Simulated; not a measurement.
The starting structures come from a database of crystals and need not be the phases stable at ambient conditions.

By PBEsol, the system below comes out a metal.

Number of open channels of spin up (imposed ferromagnetic order) at the Fermi level over the two-dimensional zone of MnN (P6_3mc, wurtzite, not sure to be the ambient phase, 4 atoms a cell, 10.0 Å³ an atom, -11 GPa at this level), current along the normal of (100), in fractions of the in-plane reciprocal vectors; no spin-orbit coupling.

Level of theory: PBEsol (plane waves, PAW).

```
|00222575555555555555555555752220|
|00227555555555555555555555557220|
|00277222552222222222222552227720|
|00777555555522222222255555557770|
|00775555555552222222555555555770|
|05795555552555222225552555555975|
|05795555552255522255522555555975|
|95795555552255522255522555555975|
|95795555552255522255522555555975|
|95795555552255522255522555555975|
|05795555552255522255522555555975|
|05795555552555222225552555555975|
|00775555555552222222555555555770|
|00777555555522222222255555557770|
|00277222552222222222222552227720|
|00227555555555555555555555557220|
|00222575555555555555555555752220|
|00005555555555555555555555555000|
```
Scale: ten equal steps from 0 (start of '0') to 4 (end of '9'), in the order '0123456789'; x runs from -0.500 to 0.469, y from -0.500 (bottom) to 0.444 (top).

Q: The cell's area is 15.58 Å². Estimate the mean number of channels and the conductance per area of one spin.

A: Mean 1.76 channels, 7 % of the zone closed; G/A = 3.874 × 10⁻⁵ S × 1.76 / 15.58 Å² = 0.44 × 10¹⁵ S/m².
